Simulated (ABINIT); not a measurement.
Refining one setting for ZrSe₂ (P-3m1, 3 atoms in the cell)

```xyz
3
Lattice="3.7601 0.0000 0.0000 -1.8800 3.2563 0.0000 0.0000 0.0000 6.3142" Properties=species:S:1:pos:R:3 pbc="T T T"
Zr     0.0000     0.0000     0.0000
Se     1.8800     1.0854     4.7727
Se     0.0000     2.1709     1.5414
```

Computed with PBE, norm-conserving pseudopotentials (PseudoDojo nc-sr-05 PBE standard) (plane waves; ABINIT).

The starting cell comes from a database of computed structures (which also holds hypothetical and non-ambient phases and stackings), without a prior relaxation at this level. Its lattice was rescaled by a random factor within 2.5 % of one. In the base run, with a pressure of about 4 GPa the cell is away from its equilibrium volume at this level.

Held fixed: pseudos = [Zr.upf, Se.upf]; ecut = 43 Ha; occopt = 7; tsmear = 0.05 eV; ngkpt = 6 6 2; nshiftk = 1; shiftk = 0 0 0; potentials = PseudoDojo nc-sr-05 PBE standard; nband = 29; kptopt = 1; nstep = 50.

ΔF is the free energy per atom less that of the last row (3.7e-14 Ha).

```
toldfe      ΔF (meV/atom)  pressure (GPa)  largest force (eV/Å)  gap on the mesh (eV)  iterations
----------  -------------  --------------  --------------------  --------------------  ----------
0.0037 Ha            0.39            4.03                 0.676                 0.380           4
0.00037 Ha           0.01            4.09                 0.503                 0.361           6
3.7e-05 Ha           0.01            4.09                 0.503                 0.361           6
3.7e-06 Ha           0.00            4.05                 0.550                 0.358           8
3.7e-07 Ha           0.00            4.04                 0.551                 0.358           9
3.7e-08 Ha           0.00            4.04                 0.552                 0.358          10
1e-09 Ha             0.00            4.04                 0.552                 0.358          11
3.7e-10 Ha           0.00            4.04                 0.552                 0.358          11
3.7e-12 Ha           0.00            4.04                 0.552                 0.358          14
3.7e-14 Ha           0.00            4.04                 0.552                 0.358          39
```

Pressure within 0.5 GPa of the last row: from toldfe = 0.0037 Ha on, the coarsest one. The value it settles on is 4.0 GPa at this level of theory and with the other settings as held.

The gap is read on the k-point mesh of the run and can differ from the gap over the whole zone at this level.
